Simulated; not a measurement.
# A computed series for Se: response to strain

Start from Se (space group P3_121, No. 152; made of chains).

```xyz
3
Lattice="4.0391 0.0000 0.0000 -2.0195 3.4979 0.0000 0.0000 0.0000 5.1204" Properties=species:S:1:pos:R:3 pbc="T T T"
Se     0.5022     0.8698     2.5602
Se     3.0347     0.0000     4.2670
Se    -1.5174     2.6282     0.8534
```

Cartesian axes are those of the cell as printed.

Strains are applied to the cell and any free atomic positions relax; under stress the whole cell relaxes.

The values are results of PBEsol (PAW; 420 eV plane waves; no spin-orbit coupling), earlier PAW set, not measurements.

```tsv
variant	space group	band gap	volume per atom	electron mass	gap character
base	P3_121 (No. 152)	0.39 eV	24.11 Å³	0.087 mₑ (at H)	indirect, L–H (83 % along) → H
isotropic strain −3.31 %	P3_121 (No. 152)	0.22 eV	21.80 Å³	0.60 mₑ along k, 0.38 mₑ across (off the special points)	indirect, L–H (83 % along) → between Γ and A, near A
uniaxial strain ε_yy = +1.56 %	C2 (No. 5)	0.45 eV	24.49 Å³	0.11 mₑ along y, 0.094 mₑ across (off the base's special points)	indirect, M₂–D (67 % along) → D₂
uniaxial stress, 0.5 GPa compression along z	P3_121 (No. 152)	…	…	…	indirect, L–H (83 % along) → H
```

Problem. Some entries are withheld; estimate them.

Solution. 
- uniaxial stress, 0.5 GPa compression along z, band gap: 0.47 eV
- uniaxial stress, 0.5 GPa compression along z, volume per atom: 24.14 Å³
- uniaxial stress, 0.5 GPa compression along z, electron mass: 0.092 mₑ along z, 0.099 mₑ across (at H)

Effective masses come from finite differences of ±0.01 Å⁻¹. Along k means along the line from Γ to the band edge. Stability under load was not tested beyond the relaxation. No dispersion term is included in the PBEsol runs. The zero or small gap of Se under isotropic strain −3.31 % can change with the level of theory. k-point labels follow each cell's own Brillouin zone.
